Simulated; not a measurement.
Neutral vacancies and substitutions in the top plane and in the middle of a thin slab of the 1x1 (110) surface of bcc Mo, one in a 3x3 cell. Formation energies count from the elements' reference phases (gases for N, O, F, Cl, S8 for S). A negative difference means that the defect prefers the surface.

The numbers are results of PBE (plane waves to 420 eV, PAW), not measurements.

| defect | at the surface (eV) | in the middle (eV) | surface − middle (eV) |
|---|---|---|---|
| Ag on Mo | 0.25 | 2.04 | -1.79 |
| Al on Mo | -1.31 | -0.40 | -0.91 |
| Co on Mo | 0.29 | 0.88 | -0.59 |
| Cu on Mo | ___ | 1.06 | ___ |
| Mn on Mo | ___ | 0.45 | ___ |
| Ni on Mo | 0.04 | 0.85 | -0.80 |
| Pt on Mo | -0.84 | 0.64 | -1.48 |
| Ru on Mo | ___ | 0.76 | ___ |
| Sn on Mo | -1.71 | 1.10 | -2.81 |
| Ta on Mo | -0.54 | -0.52 | -0.02 |
| Ti on Mo | -0.96 | -0.92 | -0.03 |
| W on Mo | 0.14 | 0.01 | 0.13 |
| Mo vacancy | ___ | 2.55 | ___ |

Question: Fill in the missing entries.

Answer: 
- Cu on Mo, at the surface (eV): 0.17
- Cu on Mo, surface − middle (eV): -0.89
- Mn on Mo, at the surface (eV): 0.07
- Mn on Mo, surface − middle (eV): -0.38
- Ru on Mo, at the surface (eV): 0.06
- Ru on Mo, surface − middle (eV): -0.71
- Mo vacancy, at the surface (eV): 1.39
- Mo vacancy, surface − middle (eV): -1.16
